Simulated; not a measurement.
Structure of amorphous Si₁₈Na₁₂O₄₂ (periodic cell):

```
CELL_PARAMETERS angstrom
     10.34304     0.12845     0.31311
      0.12845    10.17215     0.07650
      0.31311     0.07650    10.27839
ATOMIC_POSITIONS crystal
  Si 0.76248 0.75981 0.23709
  Si 0.54721 0.57342 0.38902
  Si 0.41815 0.53481 0.67148
  Si 0.29155 0.26728 0.59049
  Si 0.06187 0.90095 0.89673
  Si 0.02722 0.71203 0.34171
  Si 0.65190 0.02813 0.29918
  Si 0.57552 0.04495 0.00926
  Si 0.40457 0.07046 0.42397
  Si 0.04968 0.12776 0.67945
  Si 0.13966 0.93598 0.46816
  Si 0.29805 0.57236 0.21762
  Si 0.71807 0.33549 0.29584
  Si 0.24903 0.77233 0.69866
  Si 0.74432 0.26381 0.02373
  Si 0.76878 0.82325 0.94159
  Si 0.93308 0.37585 0.81544
  Si 0.25226 0.27334 0.30212
  Na 0.95139 0.46221 0.13828
  Na 0.48704 0.43355 0.00930
  Na 0.32450 0.04528 0.81408
  Na 0.70212 0.53429 0.77626
  Na 0.94264 0.70793 0.68460
  Na 0.27803 0.99739 0.14840
  Na 0.06737 0.18543 0.02755
  Na 0.58768 0.81881 0.65626
  Na 0.95202 0.44047 0.50779
  Na 0.18804 0.54930 0.90740
  Na 0.94125 0.13942 0.29028
  Na 0.43967 0.76068 0.93464
  O  0.97492 0.65489 0.47628
  O  0.41342 0.60586 0.31744
  O  0.86203 0.36851 0.32689
  O  0.06396 0.87340 0.35040
  O  0.57801 0.02028 0.16785
  O  0.78736 0.35798 0.89725
  O  0.19026 0.19987 0.70135
  O  0.71838 0.75525 0.08651
  O  0.05850 0.06753 0.52827
  O  0.70085 0.96986 0.93648
  O  0.70053 0.17399 0.33334
  O  0.48516 0.54323 0.80577
  O  0.73067 0.74571 0.81618
  O  0.21532 0.30944 0.46055
  O  0.33509 0.60914 0.06903
  O  0.39072 0.18372 0.31012
  O  0.04191 0.38253 0.92138
  O  0.68701 0.36882 0.14078
  O  0.85343 0.17179 0.07992
  O  0.94270 0.24201 0.71213
  O  0.39393 0.14242 0.56471
  O  0.15930 0.82878 0.58283
  O  0.51584 0.59462 0.54824
  O  0.14802 0.19243 0.23292
  O  0.37462 0.38276 0.64526
  O  0.43933 0.99411 0.97346
  O  0.60384 0.20279 0.98116
  O  0.37686 0.84927 0.72040
  O  0.14177 0.77075 0.82730
  O  0.27624 0.61415 0.67322
  O  0.91255 0.70268 0.23285
  O  0.54189 0.98836 0.41662
  O  0.28748 0.40978 0.22455
  O  0.15652 0.63630 0.27078
  O  0.28468 0.97191 0.40578
  O  0.91514 0.49761 0.71925
  O  0.92628 0.83589 0.95081
  O  0.65966 0.67575 0.33319
  O  0.76447 0.91113 0.29793
  O  0.14638 0.97883 0.98997
  O  0.02737 0.99999 0.77210
  O  0.60068 0.42135 0.37572
```

Methods: PBE, scalar-relativistic without spin-orbit coupling; r2SCAN, scalar-relativistic without spin-orbit coupling; HSE06, scalar-relativistic without spin-orbit coupling. Neutral PBE cell, which sets geometry, pressure and energy: sampling: a 2×2×2 Γ-centred mesh; Fermi-Dirac width 0.02 eV; no spin polarisation. Exact exchange is cut at the faces of this 10 Å cell, which leaves hybrid gaps a finite-size error.

A CHGNet melt-quench gave the starting glass, which DFT then relaxed. O atoms were pushed apart during the dynamics, to hinder bonds among them. The hot cell started wider than the set density and was brought back towards it in steps. It is the lowest in DFT energy of 2 quenches. It is a model cell: composition and starting density were chosen by hand, and all elements were melted together. No dispersion term was used. The quench was far faster than any real one, so the model tends to hold more defects than a real film. Values belong to this one cell and scatter from quench to quench. Volume and shape were free in the relaxation.

### Question
Give the pressure and the spacing of the highest filled and lowest empty levels.

### Answer

```yaml
Pressure on a 2×2×2 Γ-centred mesh: 0.2 kbar
Largest force and stress component on that mesh (the relaxation ran on the zone centre alone): 0.02 eV/Å and 0.0 GPa
Level gap on a 2×2×2 Γ-centred mesh (PBE): 3.63 eV
Level gap at the zone centre (PBE): 3.63 eV
Level gap at the zone centre (r2SCAN): 4.19 eV
Level gap at the zone centre (HSE06): 5.24 eV
Distance between the nearest levels spread over more than a fifth of the atoms or a third of the atoms of their main element (six at least) (PBE, zone centre): 4.35 eV
```

### Question
At PBE and the zone centre, how localised are the states just below and above the Fermi level (participation number: the atoms over which a state spreads)?

### Answer
The highest filled state is spread over 3.4 atoms' worth, largest on O31, with weights by element (charge in smoothed Voronoi cells) O 0.94, Si 0.04, Na 0.02. The lowest empty state is spread over 58.4 atoms' worth, largest on Na26, with weights by element (charge in smoothed Voronoi cells) O 0.57, Na 0.28, Si 0.15.

At PBE the levels at the filled edge of the gap are localised (band-tail or defect states), and the nearest spread-out levels lie 4.3 eV apart at the zone centre.

Cut-offs for bonds: Si-Si 2.60 Å, Si-Na 3.05 Å, Si-O 1.92 Å, Na-Na 3.65 Å, Na-O 2.78 Å, O-O 1.58 Å. Two cations that share two anions don't count as bonded, nor two that share one unless they lie closer than Si-Si 2.38 Å, Si-Na 2.96 Å, Na-Na 3.55 Å.
